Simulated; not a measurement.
A hypothetical phase is included: elements placed on a structure type, which no database files for this compound.

By PBEsol, the system below comes out a metal.

## Open channels of Co (Pm-3m, simple cubic, 1 atom a cell, 12.4 Å³ an atom, -4 GPa at this level) against energy

All values below come from PBEsol (plane waves, PAW).

Direction: normal of (111); mesh across the current 36×36; rigid bands, no spin-orbit coupling. The ferromagnetic order is imposed.

```
E − E_F (eV)  G/A (10¹⁵ S/m²)
------------  ---------------
-1.5                      [?]
-1.3                      2.4
-1.1                      2.0
-0.9                      1.6
-0.7                      2.0
-0.5                      2.0
-0.3                      1.9
-0.1                      1.9
0.1                       1.7
0.3                       1.5
0.5                       2.0
0.7                       2.0
0.9                       1.9
1.1                       1.7
1.3                       1.3
1.5                       1.2
```

### Question
Fill in the missing entries.

### Answer

- -1.5, G/A (10¹⁵ S/m²): 2.8
